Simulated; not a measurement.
Base system: V₂O₃ in the corundum structure (space group R-3c, No. 167; a = 4.9733 Å, c = 14.0094 Å (hexagonal axes); ferromagnetic).

All numbers come from DFT with r2SCAN, PAW potentials and a 500 eV plane-wave cutoff, no spin-orbit coupling.

Before the change:

The magnetic state is ferromagnetic. The lattice parameter a is 4.973 Å and the largest site moment comes out as 1.54 μB.

One thing is altered: cell and atoms relaxed at a pressure of 1.5 GPa.

Question: How does this affect the magnetic state, lattice parameter a and largest site moment?

Answer: The magnetic state stays ferromagnetic; the lattice parameter a decreases by 0.011 Å to 4.962 Å; the largest site moment remains 1.54 μB.

Other magnetic orders, which the real material may have, were not ruled out. Load acts through the strain it causes; cell and atoms are relaxed under it. No phonon test of stability was made. No Hubbard U is applied, and correlation can decide whether such a compound is a metal.
